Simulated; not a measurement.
Amorphous Si40O20, 60 atoms at 2.27 g/cm³, one PBE-relaxed geometry, zone centre. Methods: PBE, scalar-relativistic without spin-orbit coupling; r2SCAN, scalar-relativistic without spin-orbit coupling; HSE06, scalar-relativistic without spin-orbit coupling. Plane waves to 420 eV (r2SCAN 500 eV); exact exchange is cut at the cell's faces. The usual formal charges leave 120 electrons over, so the level spacing at the Fermi energy parts defect or band states and needn't be the band gap. At PBE the levels at the filled edge of the gap are localised (band-tail or defect states), and the nearest spread-out levels lie 1.2 eV apart at the zone centre. The higher rungs were started with moments on some atoms, which died out.

It comes from a melt-quench run on a machine-learned potential (CHGNet), relaxed afterwards by DFT. O atoms were pushed apart under 1.9 Å during the dynamics, to hinder bonds among them. The hot cell started wider than the set density and was brought back towards it in steps. It is the lowest in DFT energy of 2 quenches. It is a model cell: composition and starting density were chosen by hand, and all elements were melted together. No dispersion term was used. Its density started from a set value of 2.16 and ended at 2.27 g/cm³. The quench (nominally 290 K/ps over its main leg) was far faster than any real one, so the model tends to hold more defects than a real film. Values belong to this one cell and scatter from quench to quench. The volume was free in the relaxation, at fixed shape. Stress components on the final sampling reach 1.6 GPa. On a 2×2×2 Γ-centred mesh force components of up to 0.35 eV/Å stay, since the relaxation ran on the zone centre alone.

The relaxation ran on the zone centre alone. At PBE the level spacing at the Fermi energy is 0.42 eV on a 2×2×2 Γ-centred mesh, and the spacing at the zone centre alone 0.88 eV.

Problem. What zone-centre spacing does r2SCAN give, roughly?

Solution. 1.01 eV (+0.13 eV against PBE).

Problem. What zone-centre spacing does HSE06 give, roughly?

Solution. 1.34 eV (+0.46 eV against PBE).

The highest filled and the lowest empty state spread over these numbers of atoms (participation numbers): PBE: 8.5 and 28.8; r2SCAN: 7.9 and 21.2; HSE06: 7.2 and 20.1.
